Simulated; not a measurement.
Consider a (10-10) superlattice of 2 layers of MgO and 6 of ZnO (both in the wurtzite type), in-plane lattice that of GaN; the cell holds Mg4O16Zn12 (MgO held in this type, which need not be the stable form).

The numbers are results of PBE (plane waves to 420 eV, PAW), not measurements. No spin–orbit coupling; PBE gaps are too small against experiment. Its k-point mesh 7×5×1, Fermi–Dirac width 0.01 eV.

Q: Predict its period and gap.

A: 
| Quantity | Result |
|---|---|
| period | 23.04 Å |
| in-plane lattice vector | 3.218 Å |
| strain of bulk ZnO held on this lattice, in plane and along the normal | -1.87 and -0.95 %, then +1.53 % |
| PBE gap of the superlattice over the mesh and listed points off it | 1.00 eV |
